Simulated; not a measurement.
Worked example: self-consistent single point of Li5FeF8 (P1, 14 atoms in the cell) in the unnamed code.

Method of the run: PBEsol+U, default PAW files made with PBE (plane waves; the unnamed code).

```
Li5FeF8
1.0
    2.93275    -4.20342     0.00000
    2.93275     4.20342     0.00000
    0.00000     0.00000     6.00598
Li Fe F
5 1 8
Cartesian
  1.46407  -2.11947   4.65543
  1.55005  -2.10101   1.33778
  1.43643   2.12086   1.32264
  1.44272   2.10445   4.62815
  2.93202  -0.07038   0.00372
  2.92365   0.02194   3.03645
  2.92221  -1.96014   0.04075
  2.93124   2.00470  -0.04532
  2.95264  -1.88282   2.98342
  2.91870   1.93029   3.03458
  1.63315   0.00539   4.44064
  4.19598   0.07428   1.57676
  4.24659  -0.06049   4.44410
  1.64355  -0.06761   1.57378
```
Moments meant for the start (each program seeds them in its own way; μB, in the order of the atoms Li Li Li Li Li Fe F F F F F F F F): 0.0 0.0 0.0 0.0 0.0 4.0 0.0 0.0 0.0 0.0 0.0 0.0 0.0 0.0.

Reference input (self-consistent single point, DFT, PBEsol+U, plane waves, default PAW files made with PBE): basis.ecutwfc = 420 eV; kpoints.mp_grid.grid = 5 5 4; hamiltonian.xc = pbesol; hamiltonian.pseudopotentials = {kind: paw} (the program's default PAW files); hamiltonian.hubbard.sites = [{species: Fe, l: d, u_eff: 5.3}] eV; magnetization.spin_polarized = true; scf.occupations.method = gaussian; scf.occupations.width = 0.01 eV. This run's input differs from it in these lines:

```diff
@@ -32,3 +32,3 @@
     sites:
-      - { species: Fe, l: d, u_eff: 5.3 }
+      - { species: Fe, l: d, u_eff: 2.0 }
 magnetization:
```

The program printed (abridged):

```
SCF iter   1: F=—  HF=-11916.980980 eV  |F-HF|=—  |Δ(HF+E_count)|=         —  Δρ=3.33e-1 (↑1.14e-1 ↓3.33e-1)  dr2=2.86e2  dr2_m=1.92e1  M=1.208 μB ∫|m|=1.335 μB  β_m=0.30  ethr=3.10e-3  ⟨swp⟩=6.1  Hψ=24651  notcnv=0  defer=297
all-band conjugate gradients solve this SCF's bands
preconditioner: auto → Kerker (q_TF=auto, 2.497 Å⁻¹)
spin=Collinear: Kerker preconditioning applied to the charge; magnetization (m = ρ↑ − ρ↓) channel mixes plain (no charge-response kernel on spin).
   [... lines left out ...]
SCF iter  13: F=—  HF=-11881.839662 eV  |F-HF|=—  |Δ(HF+E_count)|=   1.12e-7  Δρ=1.21e-5 (↑1.06e-5 ↓1.21e-5)  dr2=4.78e-7  dr2_m=4.43e-9  M=5.000 μB ∫|m|=5.033 μB  β_m=0.68  ethr=2.75e-9  ⟨swp⟩=2.0  Hψ=9370  notcnv=0  defer=1136
SCF iter  14: F=-11881.839662 eV  HF=-11881.839662 eV  |F-HF|=2.69e-8  |Δ(HF+E_count)|=   3.20e-7  Δρ=2.83e-6 (↑2.71e-6 ↓2.83e-6)  dr2=3.25e-8  dr2_m=4.03e-10  M=5.000 μB ∫|m|=5.033 μB  ethr=1.15e-10  ⟨swp⟩=13.9  Hψ=34512  notcnv=0
SCF 1 converged in 14 iterations: F = -11881.839662 eV  dr2 = 3.25e-8
Magnetization: 5.0000 μB (46.0000 up, 41.0000 down)
Absolute magnetization: 5.0336 μB (∫|ρ↑−ρ↓|, with the PAW one-centre terms)
Spin contamination: 0.0027 ħ² per cell (⟨S²⟩ above its minimum at these occupations)
Per-site moments (μB) at R_I (Å): [(8.101130686960098e-5, 0.8102050933960273), (0.0003431041650725123, 0.7810240991030591), (0.00012112168792902263, 0.7990115887211191), (0.0002777646679010985, 0.825124121946143), (0.0007167324180614492, [...]
Free energy (F): -11881.839662 eV
Internal energy: -11881.839662 eV  (E = F + TS)
E sigma→0 (E₀):  -11881.839662 eV
Fermi energy:    2.906701 eV
--- Forces (eV/Å), atoms counted from 1 ---
  atom   1  Li    -0.13970256     0.03594719     0.07275208
  atom   2  Li    -0.30801410    -0.05468823     0.04327124
   [... lines left out ...]
--- Stress (GPa, compression-positive) ---
       -0.945657      -0.162823      -0.380177
       -0.162823      -0.125646       0.062033
       -0.380178       0.062032      -1.720196
  P = ⅓ Tr σ = -0.9305 GPa (-9.305 kbar)
  The stress holds the Pulay correction. Without it, at fixed plane waves, as pw.x and ABINIT print it: P = -1.6362 GPa
Occupation matrices written to occupation_matrices
```

The run converged in 14 iterations. 

The starting cell comes from a database of computed structures (which also holds hypothetical and non-ambient phases and stackings), without a prior relaxation at this level. Its atoms were displaced at random from the sites of space group no. 65. With one magnetic atom in the cell only a parallel order is possible. With U or open f shells several self-consistent states can exist. The unnamed code's pressure includes its estimate of the finite-basis (Pulay) stress. Without the estimate this run gives -1.64 GPa.

These are the values that this program gave, and no reference: magnets with a U can end in a higher state.

Cost on one core of a shared machine: roughly 2 min.

Keys are those of the unnamed code.
